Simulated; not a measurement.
Hypothetical fluorite TeO2: pressure series

The reference is TeO2 in the fluorite structure (space group Fm-3m, No. 225; a hypothetical phase, not in the database extracts checked).

```cif
data_O2Te
_chemical_formula_sum 'Te1 O2'
_space_group_name_H-M_alt 'P 1'
_space_group_IT_number 1
_cell_length_a 3.77260
_cell_length_b 3.77260
_cell_length_c 3.77260
_cell_angle_alpha 60.000
_cell_angle_beta 60.000
_cell_angle_gamma 60.000
loop_
_space_group_symop_operation_xyz
  'x, y, z'
loop_
_atom_site_label
_atom_site_type_symbol
_atom_site_fract_x
_atom_site_fract_y
_atom_site_fract_z
_atom_site_occupancy
Te1 Te 0.00000 0.00000 0.00000 1
O1 O 0.25000 0.25000 0.25000 1
O2 O 0.75000 0.75000 0.75000 1
```

Cell and atoms are relaxed at each pressure.

The values are results of r2SCAN/PAW, no spin-orbit coupling, not measurements.

```json
[
 {"variant": "base", "hole mass": "0.84 mₑ along k, 1.2 mₑ across (at L)", "lattice parameter a": "5.335 Å", "smallest direct gap": "2.91 eV", "electron mass": "0.82 mₑ along k, 0.23 mₑ across (off the special points)", "band gap": "1.00 eV"},
 {"variant": "pressure −2 GPa", "hole mass": "0.86 mₑ along k, 1.3 mₑ across (at L)", "lattice parameter a": "5.356 Å", "smallest direct gap": "2.87 eV", "electron mass": "0.83 mₑ along k, 0.23 mₑ across (off the special points)", "band gap": "1.00 eV"},
 {"variant": "pressure −1 GPa", "hole mass": "0.86 mₑ along k, 1.2 mₑ across (at L)", "lattice parameter a": "5.345 Å", "smallest direct gap": "2.89 eV", "electron mass": "0.83 mₑ along k, 0.23 mₑ across (off the special points)", "band gap": "1.00 eV"},
 {"variant": "pressure 1.8 GPa", "hole mass": "0.84 mₑ along k, 1.2 mₑ across (at L)", "lattice parameter a": "5.318 Å", "smallest direct gap": "2.94 eV", "electron mass": "0.75 mₑ along k, 0.25 mₑ across (off the special points)", "band gap": "1.00 eV"},
 {"variant": "pressure 4.2 GPa", "hole mass": "0.82 mₑ along k, 1.2 mₑ across (at L)", "lattice parameter a": "5.296 Å", "smallest direct gap": "2.98 eV", "electron mass": "0.73 mₑ along k, 0.25 mₑ across (off the special points)", "band gap": "0.99 eV"},
 {"variant": "pressure 9 GPa", "hole mass": "0.80 mₑ along k, 1.2 mₑ across (at L)", "lattice parameter a": "5.256 Å", "smallest direct gap": "3.03 eV", "electron mass": "0.71 mₑ along k, 0.25 mₑ across (off the special points)", "band gap": "0.97 eV"},
 {"variant": "pressure 18 GPa", "hole mass": "0.76 mₑ along k, 1.2 mₑ across (at L)", "lattice parameter a": "5.189 Å", "smallest direct gap": "3.10 eV", "electron mass": "0.66 mₑ along k, 0.25 mₑ across (off the special points)", "band gap": "0.93 eV"},
 {"variant": "pressure 30 GPa", "hole mass": "0.73 mₑ along k, 1.1 mₑ across (at L)", "lattice parameter a": "5.116 Å", "smallest direct gap": "3.13 eV", "electron mass": "0.60 mₑ along k, 0.26 mₑ across (off the special points)", "band gap": "0.85 eV"},
 {"variant": "pressure 45 GPa", "hole mass": "0.69 mₑ along k, 1.1 mₑ across (at L)", "lattice parameter a": "5.038 Å", "smallest direct gap": "3.14 eV", "electron mass": "0.56 mₑ along k, 0.26 mₑ across (off the special points)", "band gap": "0.75 eV"},
 {"variant": "pressure 60 GPa", "hole mass": "0.67 mₑ along k, 1.1 mₑ across (at L)", "lattice parameter a": "4.973 Å", "smallest direct gap": "3.13 eV", "electron mass": "0.52 mₑ along k, 0.26 mₑ across (off the special points)", "band gap": "0.63 eV"}
]
```

With Te present, leaving out spin-orbit coupling can change the band edges. Load acts through the strain it causes; cell and atoms are relaxed under it. Masses are band curvatures over ±0.01 Å⁻¹ around the edge. Along k means along the line from Γ to the band edge. The electron mass steps abruptly between 0 and 1.8 GPa while the lattice parameter and gaps vary smoothly; this step may come from how the band edge off the special points was located, and shouldn't be read as an effect of pressure. Stability against distortions was not tested. Competing high-pressure phases were not computed.
